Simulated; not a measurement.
Functionals compared on OH on the 1x1 (10-10) surface of wurtzite ZnO (cut with top plane O + Zn), one in a 2x1 cell, started at the site 'top Zn', in the program (plane waves, PAW). The structure was relaxed with PBE; the other rows are single points on it, each with its references at the same level. Cutoff 420 eV (500 eV for r2SCAN). The points keep PBE's geometry, so the relaxation of a polaron and the settling of charge on one site are left out.

Model: 34-atom slab, 9.4 Å thick at the start under the adsorbate (thin: gaps and levels are the slab's own), 3x4x1 mesh, Fermi-Dirac 0.01 eV, dipole correction, 16 atoms held, the rest relaxed; no symmetry held; spin-polarised, ending with about 0.7 μB a cell, a value that depends on the mesh; orders that need a larger cell were not tried, no spin-orbit, no U, no dispersion correction. The slab shows no gap on its mesh. At the end it is bonded to 2 Zn. In PBE it is, or lies within 0.03 eV of, the lowest of the starts that converged. These notes are the PBE run's. r2SCAN: The program's check for a lower electronic state was not made. Adsorption energies are against H2O(g) − ½ H2(g). A negative adsorption energy means that the adsorbate is more stable on the surface than in its reference.

```csv
functional,adsorption energy (eV),work function of the top face (eV),rough cost of the single point
PBE,1.38,5.99,–
RPBE,1.45,5.86,very roughly 4 core-minutes
r2SCAN,1.35,6.16,around 19 core-minutes (rough)
```

The program is a first-principles code.
